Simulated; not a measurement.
## WS2: S → Pb

Base system: WS2 in the 2H-MoS2 type structure (space group P6_3/mmc, No. 194; a = 3.1703 Å, c = 12.4930 Å; layered, stacked along the Cartesian z axis).

It is then changed as follows: Pb takes the place of S on all its sites, then cell and atoms are relaxed.

Level of theory: DFT with r2SCAN+rVV10, PAW potentials and a 500 eV plane-wave cutoff, no spin-orbit coupling, earlier PAW set. Γ-centred 17×17×3 mesh, Fermi–Dirac width 0.05 eV, for the changed cell.

The volume per atom rises by 6.33 Å³ to 24.45 Å³ and the density grows by 5.97 g/cm³ to 13.54 g/cm³. The lattice parameter a shrinks by 0.040 Å to 3.130 Å and the c/a ratio rises by 1.583 (3.941 → 5.524). The space group remains P6_3/mmc (No. 194) and the shortest interatomic distance rises by 0.6366 Å, from 2.407 Å to 3.043 Å. The band gap changes from 1.13 eV to zero.

Cost of the whole job for the changed cell (relaxation, final SCF and bands): around 13 core-minutes (rough).

With W present, leaving out spin-orbit coupling can change the band edges. Stability against distortions was not tested. As relaxed here, Pb2W is a hypothetical phase, not in the database extracts checked. The final runs are not spin-polarised. Pb2W changed shape or symmetry markedly on relaxing and may have left the parent's structure type.
